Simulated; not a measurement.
The reference is K2Sn2O3 (space group R-3m, No. 166; a = 6.0216 Å, c = 14.0887 Å (hexagonal axes)). Axes: x lies along a and z along c of the hexagonal cell.

It is then changed as follows: compressive biaxial strain of 2.09 % in the plane normal to [001], as in epitaxy on a mismatched substrate; the out-of-plane cell vector and the atoms relax.

Levels (PAW): PBEsol (420 eV, no spin-orbit coupling); r2SCAN (500 eV, without spin-orbit coupling); HSE06 (420 eV, no SOC).

One geometry, relaxed with PBEsol, under each level:

```json
[
 {"level": "PBEsol", "band gap": "0.87 eV", "lowest conduction level above the VBM at special points": "Γ 0.87 eV; S₂ 1.52 eV; S₀ 1.52 eV; H₂ 1.60 eV", "pressure": "1.58 GPa"},
 {"level": "r2SCAN", "band gap": "1.21 eV", "lowest conduction level above the VBM at special points": "Γ 1.21 eV; S₂ 1.85 eV; S₀ 1.85 eV; H₂ 1.94 eV", "pressure": "1.65 GPa"},
 {"level": "HSE06", "band gap": "(withheld)", "lowest conduction level above the VBM at special points": "(withheld)", "pressure": "–"}
]
```

Give the withheld HSE06 results.


- HSE06, band gap: 1.56 eV
- HSE06, lowest conduction level above the VBM at special points: Γ 1.56 eV; S₂ 2.17 eV; S₀ 2.17 eV

Single points use the geometry relaxed with PBEsol. Their cutoffs differ, which shifts pressures a little. No phonon test of stability was made.
